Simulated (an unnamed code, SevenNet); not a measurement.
## Bulk modulus B0 of antifluorite K2O at several levels of theory

No measured value is used here.

```json
[
 {"level (code)": "SevenNet-l3i5 (SevenNet)", "value (GPa)": "24.8", "cell (Å³/atom)": "22.71"},
 {"level (code)": "LDA (unnamed code)", "value (GPa)": "38.0", "cell (Å³/atom)": "19.69"},
 {"level (code)": "PBE (unnamed code)", "value (GPa)": "27.0", "cell (Å³/atom)": "22.65"},
 {"level (code)": "PBEsol (unnamed code)", "value (GPa)": "30.9", "cell (Å³/atom)": "21.19"},
 {"level (code)": "r²SCAN (unnamed code)", "value (GPa)": "32.4", "cell (Å³/atom)": "21.48"},
 {"level (code)": "HSE06 (unnamed code)", "value (GPa)": "31.1", "cell (Å³/atom)": "21.80"},
 {"level (code)": "PBE0 (unnamed code)", "value (GPa)": "31.3", "cell (Å³/atom)": "21.76"}
]
```

Each level is taken at its own relaxed cell. Cutoffs and k meshes differ between the levels. The unnamed code's density-functional and Hartree–Fock values are scalar-relativistic unless marked +SOC, with PAW data made under PBE.

Machine-learned potentials (SevenNet-l3i5) are trained on DFT data, which may include these solids.

The unnamed code is an electronic-structure program.
